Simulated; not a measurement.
End structure of Sc on the 1x1 (111) surface of rock-salt TiN (cut with top plane Ti), one in a 2x1 cell, started at the site 'bridge Ti-Ti (span 3.0 Å)':

Host crystal: rock-salt TiN, a metal or without a clear band gap (PBE).

```yaml
crystal:
  lattice:
    - [6.00603, 0.00000, 0.00000]
    - [-1.50151, 2.60069, 0.00000]
    - [0.00000, 0.00000, 26.50000]
  atoms:
    - { symbol: Ti, position: [0.16667, 0.66667, 0.36455] }
    - { symbol: Ti, position: [0.66667, 0.66667, 0.36455] }
    - { symbol: N, position: [0.00000, 0.00000, 0.40645] }
    - { symbol: N, position: [0.50000, 0.00000, 0.40645] }
    - { symbol: Ti, position: [0.33333, 0.33333, 0.45252] }
    - { symbol: Ti, position: [0.83333, 0.33333, 0.45252] }
    - { symbol: N, position: [0.16662, 0.66662, 0.49993] }
    - { symbol: N, position: [0.66656, 0.66656, 0.50008] }
    - { symbol: Ti, position: [0.99913, 0.99913, 0.54746] }
    - { symbol: Ti, position: [0.50044, 0.00044, 0.54747] }
    - { symbol: N, position: [0.33693, 0.33693, 0.59238] }
    - { symbol: N, position: [0.82939, 0.32939, 0.59391] }
    - { symbol: Ti, position: [0.16699, 0.66699, 0.63462] }
    - { symbol: Ti, position: [0.66638, 0.66638, 0.63800] }
    - { symbol: Sc, position: [0.13948, 0.13948, 0.72439] }
```

Set-up: 15 atoms, 7.2 Å thick at the start under the adsorbate (thin: gaps and levels are the slab's own); mesh 5x10x1; 0.1 eV smearing; dipole correction on; 6 atoms held, the rest relaxed; held to the start's symmetry, so lower structures may exist; no spin, no spin-orbit, no U, no dispersion correction. At the end it bridges two Ti at 2.82 Å, with the next Ti at 3.36 Å. In PBE it is, or lies within 0.03 eV of, the lowest of the starts that converged.

A negative adsorption energy means that the adsorbate is more stable on the surface than in its reference.

### Question
What adsorption energy against an atom of hcp Sc does PBE give?

### Answer
0.001 eV

### Question
Give the change of the work function at the level PBE.

### Answer
-1.81 eV

### Question
What is the computed work function of the top face (PBE)?

### Answer
2.83 eV
